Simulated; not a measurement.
Band offsets of ZnSe less BeTe at a (001) junction, both in the zinc blende type on the lattice of BeTe, Te at both interfaces (Zn–Te bonds across them), from a 6/6 superlattice relaxed at PBE. Every level ran on that geometry; hybrids on coarser meshes.

Methods: PBE (plane waves to 420 eV, PAW); HSE06 (plane waves to 420 eV, PAW); HSE06 with spin-orbit coupling (plane waves to 420 eV, PAW). Geometries and values that name no level are of the first. Values not marked SOC have no spin–orbit coupling. Its k-point mesh 6×6×1, Fermi–Dirac width 0.01 eV. HSE06 ran on meshes of its own (5×5×4, 4×4×1, 4×4×3); its edges and gaps are taken over the mesh and over extra points off it, mostly where PBE has its edges.

| level | valence offset (eV) | conduction offset (eV) | alignment |
|---|---|---|---|
| PBE | -0.50 | -1.37 | type II |
| HSE06 edges, PBE line-up | (withheld) | (withheld) | (withheld) |
| HSE06 | (withheld) | (withheld) | – |
| HSE06+SOC | (withheld) | (withheld) | (withheld) |

Q: Complete the blanks.

A: 
- HSE06 edges, PBE line-up, valence offset (eV): -0.69
- HSE06 edges, PBE line-up, conduction offset (eV): -1.12
- HSE06 edges, PBE line-up, alignment: type II
- HSE06, valence offset (eV): -0.73
- HSE06, conduction offset (eV): -1.16
- HSE06+SOC, valence offset (eV): -0.90
- HSE06+SOC, conduction offset (eV): -1.15
- HSE06+SOC, alignment: type II

Against the last row, PBE's valence offset differs by +0.40 eV and its conduction offset by -0.22 eV (PBE less that row).
